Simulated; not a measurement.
Band offsets of ZnO less AlN at a (10-10) junction, both in the wurtzite type on the lattice of ZnO, plain interfaces, from an (AlN)3/(ZnO)5 superlattice relaxed at PBE. Every level ran on that geometry; hybrids on coarser meshes.

Methods: PBE (plane waves to 420 eV, PAW); HSE06 (plane waves to 420 eV, PAW); HSE06 with spin-orbit coupling (plane waves to 420 eV, PAW). Geometries and values that name no level are of the first. Values not marked SOC have no spin–orbit coupling; PBE gaps are too small against experiment. Its k-point mesh 7×5×1, Fermi–Dirac width 0.01 eV. HSE06 ran on meshes of its own (6×4×4, 5×3×1, 5×3×3); its edges and gaps are taken over the mesh and over extra points off it, mostly where PBE has its edges.

```tsv
level	valence offset (eV)	conduction offset (eV)	alignment
PBE	-0.29	-2.71	–
HSE06 edges, PBE line-up	?	?	–
HSE06	?	?	–
HSE06+SOC	?	?	–
```

### Question
Fill in the missing entries.

### Answer

- HSE06 edges, PBE line-up, valence offset (eV): -0.64
- HSE06 edges, PBE line-up, conduction offset (eV): -2.68
- HSE06, valence offset (eV): -0.75
- HSE06, conduction offset (eV): -2.78
- HSE06+SOC, valence offset (eV): -0.74
- HSE06+SOC, conduction offset (eV): -2.78

Against the last row, PBE's valence offset differs by +0.45 eV and its conduction offset by +0.07 eV (PBE less that row).
